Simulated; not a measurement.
Density of states of WRu (P-6m2) near the Fermi level, PBEsol, rigid bands run with an electronic-structure code.

```
E − E_F (eV) | states/eV/cell
    -1.92 | ####################### 2.81
    -1.82 | ################### 2.29
    -1.72 | ################## 2.14
    -1.62 | ################# 2.11
    -1.52 | ################# 2.05
    -1.42 | ################### 2.32
    -1.32 | ############################# 3.54
    -1.22 | ############################## 3.65
    -1.12 | ############################ 3.43
    -1.02 | ##################### 2.51
    -0.92 | ##################### 2.58
    -0.82 | ####################### 2.77
    -0.72 | ############################## 3.60
    -0.62 | ########################## 3.10
    -0.52 | ######################## 2.94
    -0.42 | ####################### 2.79
    -0.32 | ################### 2.34
    -0.22 | ################ 1.90
    -0.12 | ############# 1.63
    -0.02 | ############## 1.72
     0.08 | ############ 1.41
     0.18 | ########## 1.27
     0.28 | ########### 1.37
     0.38 | ############ 1.42
     0.48 | ############ 1.40
     0.58 | ############ 1.51
     0.68 | ############ 1.43
     0.78 | ############ 1.41
     0.88 | ############ 1.41
     0.98 | ############ 1.41
     1.08 | ############ 1.42
     1.18 | ############ 1.43
     1.28 | ############ 1.43
     1.38 | ############ 1.45
     1.48 | ############ 1.47
     1.58 | ############# 1.53
     1.68 | ############ 1.46
     1.78 | ############ 1.48
     1.88 | ########### 1.37
```

With 2 atoms a cell, what bare Sommerfeld coefficient γ = (π²/3) k_B² N(E_F) follows?

N(E_F) ≈ 1.65 states/eV a cell at 300 K, so γ ≈ 1.95 mJ/(mol of atoms·K²), before many-body enhancement (phonons, spin fluctuations, correlation).

How far does the Fermi level move in a rigid band for 0.1 electron a cell added or removed?

64 meV and -60 meV.

A metal at this level (no band gap); rigid bands, thermally averaged at 300 K, both spins. Spin-orbit coupling is left out, which matters with elements this heavy. Geometry: cell and atoms relaxed with PBEsol.

Computed structure with no diffraction record at hand here (it may be known, metastable or hypothetical): WRu (P-6m2).
